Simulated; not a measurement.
A stack in vacuum: 2 layers of WS2, twisted by 13.2° (WS2 trigonal-prismatic (1H)).

The numbers are results of PBE+D3(BJ) (plane waves to 420 eV, PAW), not measurements. No spin–orbit coupling; with elements this heavy it can move edges by tenths of an eV. Its k-point mesh 3×3×1, Fermi–Dirac width 0.01 eV. A dipole correction is on.

Problem. Predict its spacing, binding and gap.

Solution. 
```
Quantity                                                                         Result
---------------------------------------------------------------------  ----------------
gap between facing atomic planes                                                 3.15 Å
step of the vacuum level across the stack (top less bottom)                     0.00 eV
interaction energy of the frozen layers                                    -27.8 meV/Å²
interaction energy without the D3 term at this geometry                     +6.8 meV/Å²
PBE gap over the mesh and listed points off it                                  1.55 eV
valence and conduction edges under the vacuum level of the lower face  5.38 and 3.83 eV
```
